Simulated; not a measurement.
Zinc-blende BN under load (strained to space group R3m, not the layered rhombohedral phase), PBE, rigid bands. Condition of this run: biaxial stress in (111) of -36 GPa (compression positive) (the target of the relaxation). Band gap 4.26 eV, N_c = 2.37e19 cm⁻³ and N_v = 2.45e19 cm⁻³ at 300 K, direction-averaged conductivity masses of 0.401 mₑ (electrons) and 0.725 mₑ (holes). Take k_BT = 0.02585 eV.

Q: Find the intrinsic carrier density and the intrinsic Fermi level.

A: n_i = √(N_c N_v) exp(−E_g/2k_BT) = 2.41e19 × exp(−82.39) = 4.0e-17 cm⁻³. The level lies (k_BT/2) ln(N_v/N_c) = 0 meV from mid-gap (positive towards the conduction band). Each 0.1 eV added to the gap lowers n_i by a factor of 6.9.

Q: A film of it is 3 nm thick. Estimate the confinement energies in an infinite well.

A: ħ²π²/(2m t²) = 0.376 eV·nm²/(m/mₑ × t²) gives 104 meV for electrons and 57.6 meV for holes, so the gap would widen to about 4.42 eV. Finite barriers and nonparabolic bands lower this, and with several valleys or bands the heaviest mass along the normal sets the lowest level, not this average.

Q: What thermal injection velocity √(2k_BT/πm) limits a ballistic channel?

A: 8.50e6 cm/s for electrons and 6.32e6 cm/s for holes, a ratio of √(m_h/m_e) = 1.34, for dilute carriers and direction-averaged masses. The holes are strongly anisotropic under this load, so their velocity depends on the channel's direction.

Rigid bands with the computed gap; masses take one relaxation time for all states. Spin-orbit coupling is left out. Geometry: cell and atoms relaxed with PBEsol.
